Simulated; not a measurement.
Terminations of the (111)A surface of zinc-blende InAs (In plane on top), measured from the surface '2x2 with 3 H on 4 top atoms'. Atoms come from or go to: Al: fcc Al, As: rhombohedral As, H: ½ H2(g), In: tetragonal indium, O: ½ O2(g), S: ⅛ S8(g). ΔE is the energy of forming the row's surface from that one (negative: more stable at these reservoirs); the vacuum level's shift is aligned on the shared bottom. No zero-point or thermal terms. These are constructed structures in small cells; real faces may alloy, dewet or reconstruct in larger ones, and not all known structures of the face are among them. Slabs of about 15 Å with all that they carry, Fermi-Dirac smearing of 0.025 eV. Bottom of the slabs: H caps. Relaxed from the named starts with such symmetry as they have, on meshes of like density; energies extrapolated to zero smearing; no spin-orbit coupling, no U. Spin-polarised runs, if any, are marked in brackets, and their order is one that fits the cell; the others ran without spin. Where a second, spin-polarised start was run, the lower counts. A dash marks a value that is undefined for that row (no clear gap, or no work function of a gapped slab) or was not read reliably on its mesh.

All values below come from PBE (plane waves to 420 eV, PAW).

| surface | atoms added per 1x1 | ΔE per 1x1 (eV) | slab gap (eV) | shift of the vacuum level (eV) | work function (eV) |
|---|---|---|---|---|---|
| 2x2 O adatom at T4 (1 As–O bonds broke) [spin start, no net moment] | -0.75 H, +0.25 O | -0.08 | – | -0.66 | – |
| 2x2 As adatom at T1 | +0.25 As, -0.75 H | 0.58 | – | 0.48 | 5.00 |
| 2x2 In adatom at H3 | -0.75 H, +0.25 In | 0.12 | – | -1.21 | 3.99 |
| SH on every top atom [spin start, no net moment] | +0.25 H, +1 S | -0.80 | – | 1.02 | 6.39 |
| 2x2 As adatom at T4 | +0.25 As, -0.75 H | [?] | 0.28 | -0.52 | – |
| 2x2 with 2 H on 4 top atoms [spin, 0.5 μB a cell] | -0.25 H | 0.07 | – | -0.55 | 4.09 |
| 2x2 As adatom at H3 | +0.25 As, -0.75 H | 0.08 | – | -0.45 | 4.82 |
| 2x2 In adatom at T4 | -0.75 H, +0.25 In | 0.12 | – | -0.93 | 4.17 |
| 2x2 with 3 H on 4 top atoms | none | 0.00 | 0.32 | 0.00 | – |
| relaxed from the ideal In-terminated 1x1 (like top atoms buckled by 1.6 Å) [spin start, no net moment] | -0.75 H | 0.06 | – | -1.48 | 3.01 |
| 2x2 cell from a buckled start [spin start, no net moment] | -0.75 H | 0.06 | – | -1.47 | 3.01 |
| 2x2 Al adatom at T4 | +0.25 Al, -0.75 H | 0.26 | – | -0.84 | 4.31 |

Task: What belongs in the gaps?

Result: 
- 2x2 As adatom at T4, ΔE per 1x1 (eV): 0.19
